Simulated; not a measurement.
A user runs the unnamed code on TlNi2S2 (I4/mmm, 5 atoms in the cell) and asks whether the run is sound. The aim is a self-consistent single point with DFT, LDA (PW92), plane waves, default PAW files made with PBE.

Cell that was meant: a = 6.8840 Å, b = 6.8840 Å, c = 6.8840 Å, α = 148.03°, β = 148.03°, γ = 45.85°.

Part of the input:

Unnamed-code input:
```yaml
scf:
  occupations:
    method: methfessel_paxton
    width: 0.1 Ry
output:
  forces: true
  eigenvalues: true
```

Log, with long lists cut:

```
WARN basis.ecutwfc = 420 eV, the default
WARN dft: RAYON_NUM_THREADS=1 ignored (pool sized by the plan → 1); use --threads N
   [... lines left out ...]
PAW frozen core: S, regenerated for the run's functional, and the local potential with it
Initial density: superposition of atomic densities (neutral atoms: chi_scale 0, normalization atom), corrected by the library's trained network
Initial wavefunctions: pseudopotential atomic-orbital guess
Eigensolver: davidson
Functional: x = slater, c = lda
SCF iter   1: F=—  HF=-24434.330191 eV  |F-HF|=—  |Δ(HF+E_count)|=         —  Δρ=1.54e-2  dr2=6.44e-2  ethr=1.77e-3  ⟨swp⟩=6.8  Hψ=7498  notcnv=0
all-band conjugate gradients solve this SCF's bands
preconditioner: auto → Kerker (q_TF=auto, 2.552 Å⁻¹)
SCF iter   2: F=—  HF=-24434.307425 eV  |F-HF|=—  |Δ(HF+E_count)|=   2.28e-2  S|Δr|=    0.00e0  Δρ=5.82e-3  dr2=1.35e-2  ethr=1.06e-4  ⟨swp⟩=2.3  Hψ=2873  notcnv=0
   [... lines left out ...]
SCF iter   7: F=—  HF=-24434.302557 eV  |F-HF|=—  |Δ(HF+E_count)|=   2.74e-6  S|Δr|=    0.00e0  Δρ=3.34e-5  dr2=1.22e-6  ethr=1.90e-8  ⟨swp⟩=1.3  Hψ=1751  notcnv=0
SCF iter   8: F=—  HF=-24434.302557 eV  |F-HF|=—  |Δ(HF+E_count)|=   3.62e-7  S|Δr|=    0.00e0  Δρ=1.36e-5  dr2=1.70e-7  ethr=2.00e-9  ⟨swp⟩=2.3  Hψ=2738  notcnv=0
SCF iter   9: F=-24434.302557 eV  HF=-24434.302557 eV  |F-HF|=1.77e-8  |Δ(HF+E_count)|=   1.35e-8  S|Δr|=    0.00e0  Δρ=4.04e-6  dr2=1.47e-8  ethr=1.64e-10  ⟨swp⟩=7.8  Hψ=5979  notcnv=0
SCF 1 converged in 9 iterations: F = -24434.302557 eV  dr2 = 1.47e-8
Stability not checked (fill_not_monotonic)
Free energy (F): -24434.302557 eV
Internal energy: -24434.293501 eV  (E = F + TS)
E sigma→0 (E₀):  -24434.300293 eV
Entropy (-TS):   -0.009055 eV (-1.811 meV/atom)
Fermi energy:    10.317752 eV
--- Forces (eV/Å), atoms counted from 1 ---
  atom   1  Tl    -0.00000000    -0.00000000     0.00000000
  atom   2  Ni    -0.00000000     0.00000000     0.00000000
  atom   3  Ni     0.00000000    -0.00000000    -0.00000000
  atom   4  S     -0.00000000    -0.00000000    -0.34491332
  atom   5  S      0.00000000    -0.00000000     0.34491332
--- Stress (GPa, compression-positive) ---
       -7.822790      -0.000000      -0.000000
       -0.000000      -7.822790       0.000000
       -0.000000      -0.000000      -4.790935
  P = ⅓ Tr σ = -6.8122 GPa (-68.122 kbar)
  The stress holds the Pulay correction. Without it, at fixed plane waves, as pw.x and ABINIT print it: P = -6.8527 GPa
```

Task: Is anything amiss in this input, and did it matter?

Result: The run is not sound. The fault is a smearing width that is far too large. A width of many tenths of an electronvolt moves electrons far across the Fermi level or the gap, and the free energy and its derivatives carry a large smearing term. To fix it, use a width small against the gap or band features. The run converged in 9 iterations without an error; against the sound input the free energy falls by 25.8 meV/atom, the pressure stays near -6.81 GPa while the zz stress (positive for compression) goes from -5.45 to -4.79 GPa and the largest force goes from 0.543 to 0.345 eV/Å.

The sound input it was made from differs as follows (other fixes are possible):
```diff
-    width: 0.1 Ry
+    width: 0.0073 Ry
```

With that input, the run converged in 7 iterations: free energy E − TS (on the zero of these files) -24434.1735 eV; Fermi level (on the code's own zero) 10.28 eV; pressure -6.82 GPa; largest force (vector length) 0.543 eV/Å (DFT, LDA (PW92), plane waves, default PAW files made with PBE).

On the sound input: the starting cell comes from a database of computed structures (which also holds hypothetical and non-ambient phases and stackings), without a prior relaxation at this level. Its lattice was rescaled by a random factor within 2.5 % of one. Spin polarisation is off; with an odd number of electrons in the cell that forces a metal, and a magnetic state may lie lower. With a pressure of about -7 GPa the cell is away from its equilibrium volume at this level. The unnamed code's pressure includes its estimate of the finite-basis (Pulay) stress.
